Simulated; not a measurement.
We consider LaI3 (Cmcm, No. 63; cell taken from a computed entry), described by PBE-D4 (PAW).

Settings: plane-wave cutoff 500 eV, scalar-relativistic PAW data made under PBE.

Computed at the level's own relaxed cell.

Q: Predict the equilibrium volume per atom.

A: 
equilibrium volume per atom: 38.03 Å³/atom

Note: the relaxation could not lower the start's symmetry, so the cell can be a saddle point above a distorted one.

Spin–orbit coupling is not included.

The computed numbers hold no vibrational or temperature effects.

It cost very roughly 5 core-minutes of CPU time.
